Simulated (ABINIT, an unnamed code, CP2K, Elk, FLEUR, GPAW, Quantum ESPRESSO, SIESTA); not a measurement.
**Code comparison for FeAs2 (P1, 6 atoms in the cell)**

Self-consistent single point, at a second geometry (lattice scaled by 0.98). First geometry:

```yaml
crystal:
  lattice:
    - [5.24610, 0.00000, 0.00000]
    - [0.00000, 5.96022, 0.00000]
    - [0.00000, 0.00000, 2.87388]
  atoms:
    - { symbol: Fe, position: [0.00479, 0.99521, 0.00285] }
    - { symbol: Fe, position: [0.48401, 0.49974, 0.49724] }
    - { symbol: As, position: [0.18626, 0.36282, 0.98356] }
    - { symbol: As, position: [0.82684, 0.63988, 0.00411] }
    - { symbol: As, position: [0.67441, 0.14630, 0.49333] }
    - { symbol: As, position: [0.32370, 0.85606, 0.51892] }
```

Shared settings, as the unnamed code writes them: kpoints.mp_grid.grid = 3 3 5; scf.occupations.method = fermi_dirac; scf.occupations.width = 0.01 eV. Potentials and cutoffs stand in the table.

| code | model | ΔF from the first geometry (meV/atom) | pressure (GPa) | largest force (eV/Å) | gap on the mesh (eV) | cutoff |
|---|---|---|---|---|---|---|
| CP2K | LDA (Pade form), GPW, DZVP-MOLOPT-SR-GTH basis, GTH-PADE potentials (GTH_POTENTIALS) | -3.4 | 4.69 | 2.162 | 0.403 | grid 600 Ry |
| ABINIT | LDA (PW92), PAW (JTH v2.0 LDA PAW) | -8.6 | 3.49 | 2.097 | 0.400 | 30 Ha |
| Elk | LDA (PW92), all-electron FP-LAPW, Elk's shipped species files, LAPW+lo basis | -16.8 | – | – | 0.395 | rgkmax 7.5 |
| GPAW | LDA (Perdew-Wang 92), GPAW PAW datasets LDA (gpaw-data 1.0.1) | -3.2 | 4.72 | 2.146 | 0.390 | 850 eV |
| FLEUR | LDA (Perdew-Zunger), all-electron FLAPW (FLEUR), scalar-relativistic valence | -3.1 | – | 2.112 | 0.399 | Kmax 4.1 1/bohr |
| unnamed code | LDA (PW92), PAW files made with PBE | – | 3.90 | 2.095 | 0.405 | 420 eV |
| SIESTA | LDA PW92, numerical atomic orbitals DZP, PseudoDojo LDA standard norm-conserving potentials (rewritten from UPF to PSML) | 29.4 | 11.45 | 2.355 | 0.325 | grid 350 Ry |
| Quantum ESPRESSO | LDA (PZ), PSlibrary ultrasoft (LDA) pseudopotentials | 0.4 | 5.49 | 2.203 | 0.429 | 55 Ry |

Size of the force on each atom (eV/Å): Sizes of forces hide their directions.

| code | Fe1 | Fe2 | As3 | As4 | As5 | As6 |
|---|---|---|---|---|---|---|
| CP2K | 1.016 | 2.162 | 1.607 | 0.583 | 0.907 | 0.663 |
| ABINIT | 0.986 | 2.097 | 1.511 | 0.608 | 0.934 | 0.685 |
| GPAW | 1.007 | 2.146 | 1.590 | 0.586 | 0.927 | 0.679 |
| FLEUR | 0.995 | 2.112 | 1.527 | 0.622 | 0.940 | 0.687 |
| SIESTA | 1.131 | 2.355 | 1.850 | 0.831 | 0.947 | 0.594 |
| Quantum ESPRESSO | 1.038 | 2.203 | 1.632 | 0.614 | 0.960 | 0.712 |

A dash marks a value that a program does not give, or that is left out as unsure.

Gaps are read on the mesh.

The spread over the programs that give each value: ΔF from the first geometry within 46.2 meV/atom; pressure within 7.96 GPa; largest force within 0.26 eV/Å; gap on the mesh within 0.104 eV.

CP2K and SIESTA use small atom-centred bases, whose incompleteness enters pressures, forces and empty levels differently from a plane-wave cutoff. Elk and FLEUR treat all electrons, but the usual bases taken here (sphere radii, linearisation, local orbitals, empty states) were not tested for convergence, so the values are no reference for the others. Elk's ΔF (-16.8 meV/atom) lies far from FLEUR's (-3.1 meV/atom), a gap as large as the effect itself, and should not be read as a property of the crystal. ABINIT's limit on the overlap of PAW spheres was lifted for the scaled cell only, and such overlap can shift its energy and pressure. The unnamed code's pressure is given at a fixed set of plane waves, as the other plane-wave codes print theirs; with its correction for the finite basis it is 4.00 GPa. The same LDA comes in different parametrisations, which differ slightly. In the pressure, SIESTA and Quantum ESPRESSO lie more than 1 GPa from the median of the plane-wave programs.

The starting cell comes from a database of computed structures (which also holds hypothetical and non-ambient phases and stackings), without a prior relaxation at this level. Its atoms were displaced at random from the sites of space group no. 58. For this run, on top of that: lattice scaled by 0.98.

Keys are those of the unnamed code.
